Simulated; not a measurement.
The reference is NaI in the rock salt structure (space group Fm-3m, No. 225; a = 6.528 Å). Axes: x, y, z lie along the cube axes.

The values are results of PBE, no spin-orbit coupling, not measurements.

Before the change:

The valley order is Γ 3.58 eV; X along ⟨100⟩ 4.48 eV and the pressure is 0.01 GPa. The shortest interatomic distance comes out as 3.264 Å.

The change: the cell is stretched by 0.50 % along z with no lateral relaxation, atoms relaxed at fixed cell.

**Question.** How does this affect the valley order?

**Answer.** The valley order (the lowest conduction-band minima on the path, energy above the VBM, named in the base's zone) goes from Γ 3.58 eV; X along ⟨100⟩ 4.48 eV to Γ 3.56 eV; X along [100] 4.47 eV; X along [001] 4.48 eV.

**Question.** What does the calculation give for the pressure after the change?

**Answer.** The pressure (mean of the normal stresses, compression positive) falls by 0.074 GPa to -0.07 GPa.

**Question.** What happens to the shortest interatomic distance?

**Answer.** The shortest interatomic distance remains 3.264 Å.

With I present, leaving out spin-orbit coupling can change the band edges. The levels and masses belong to the bands next to the band gap. The cells carry an imposed strain or load. No phonon test of stability was made.
